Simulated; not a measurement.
```
CELL_PARAMETERS angstrom
      4.24494     0.00000     0.00000
     -2.12247     3.67622     0.00000
      0.00000     0.00000    62.13855
ATOMIC_POSITIONS crystal
  Mg 0.00000 0.00000 0.99996
  Se 0.00000 0.00000 0.04170
  Mg 0.66667 0.33333 0.05529
  Se 0.66667 0.33333 0.09711
  Mg 0.33333 0.66667 0.11095
  Se 0.33333 0.66667 0.15276
  Mg 0.00000 0.00000 0.16660
  Se 0.00000 0.00000 0.20841
  Mg 0.66667 0.33333 0.22224
  Se 0.66667 0.33333 0.26405
  Mg 0.33333 0.66667 0.27793
  Se 0.33333 0.66667 0.31967
  Mg 0.66667 0.33333 0.33330
  Se 0.66667 0.33333 0.37503
  Mg 0.33333 0.66667 0.38862
  Se 0.33333 0.66667 0.43044
  Mg 0.00000 0.00000 0.44428
  Se 0.00000 0.00000 0.48610
  Mg 0.66667 0.33333 0.49993
  Se 0.66667 0.33333 0.54174
  Mg 0.33333 0.66667 0.55557
  Se 0.33333 0.66667 0.59739
  Mg 0.00000 0.00000 0.61127
  Se 0.00000 0.00000 0.65300
  Mg 0.33333 0.66667 0.66663
  Se 0.33333 0.66667 0.70836
  Mg 0.00000 0.00000 0.72196
  Se 0.00000 0.00000 0.76378
  Mg 0.66667 0.33333 0.77762
  Se 0.66667 0.33333 0.81943
  Mg 0.33333 0.66667 0.83326
  Se 0.33333 0.66667 0.87507
  Mg 0.00000 0.00000 0.88891
  Se 0.00000 0.00000 0.93072
  Mg 0.66667 0.33333 0.94460
  Se 0.66667 0.33333 0.98633
```

These are PBE (plane waves to 420 eV, PAW) values and carry that method's errors. Spin–orbit coupling is left out; PBE gaps are too small against experiment. Its k-point mesh 9×9×1, Fermi–Dirac width 0.01 eV.

Problem. Which polytype is this, and how do its energy and layer spacing compare with the cubic zinc-blende form?

Solution. MgSe 18R (hcccch), stacking ACBACBCBACBABACBAC, hexagonality 33 %, space group R3m (a stacking that need not occur in nature); -1.6 meV/atom against 3C (zinc blende; bulk MgSe normally takes the rock-salt structure, which is not compared here), layer spacing over a = 0.8132 (ideal 0.8165).
